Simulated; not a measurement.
# Step by step: energy of one form of SnSe over another

Consider the energy of one form of SnSe over another. The value is E(A) − E(B), in meV per atom.

A: SnSe (rock salt, Fm-3m), 2 atoms in the cell; this is a cell whose start was taken from, or built on, an entry of a structure database, and that this text hasn't matched to a measured one.
```
CELL_PARAMETERS angstrom
      0.00000     2.98853     2.98853
      2.98853     0.00000     2.98853
      2.98853     2.98853     0.00000
ATOMIC_POSITIONS crystal
  Sn 0.00000 0.00000 0.00000
  Se 0.50000 0.50000 0.50000
```

B: SnSe (Pnma), 8 atoms in the cell.
```
CELL_PARAMETERS angstrom
      0.00000     4.16163     0.00000
      0.00000     0.00000     4.39773
     11.48050     0.00000     0.00000
ATOMIC_POSITIONS crystal
  Se 0.25000 0.47672 0.85682
  Se 0.75000 0.97672 0.64318
  Se 0.25000 0.02328 0.35682
  Se 0.75000 0.52328 0.14318
  Sn 0.25000 0.09789 0.11733
  Sn 0.75000 0.59789 0.38267
  Sn 0.25000 0.40211 0.61733
  Sn 0.75000 0.90211 0.88267
```

Setting: static, neutral cells (PAW) whose structures rest at the PBE+D3(BJ) level. The program runs with its PAW set soft_1. Other levels take these structures. The lattices are those relaxed with PBE+D3(BJ), so at other levels the solids can be strained, which adds to the spread. Space groups of crystals are read within 0.01 Å. Spin-orbit coupling is left out.

Total energies of the cells in eV, at zero smearing width. They compare only within one column; the weights balance every element.

```json
[
 {"cell": "A: SnSe (rock salt)", "atoms": "2", "weight": "+4", "PBE+D3(BJ)": "-11494.95448", "LDA": "-11263.70178"},
 {"cell": "B: SnSe (Pnma)", "atoms": "8", "weight": "−1", "PBE+D3(BJ)": "-45979.86905", "LDA": "-45054.83114"}
]
```

PBE+D3(BJ): 4 × (-11494.95448) − (-45979.86905) = 0.051 eV; dividing by 8 atoms gives 6 meV/atom.

LDA: 4 × (-11263.70178) − (-45054.83114) = 0.024 eV; dividing by 8 atoms gives 3 meV/atom.

What follows from the PBE+D3(BJ) value: Against the thermal energy at 300 K, k_BT = 25.9 meV, the difference of 6.4 meV per atom is 0.25 k_BT. To turn the order at 1000 K, where k_BT = 86.2 meV, the higher one would need 0.074 k_B per atom more entropy.
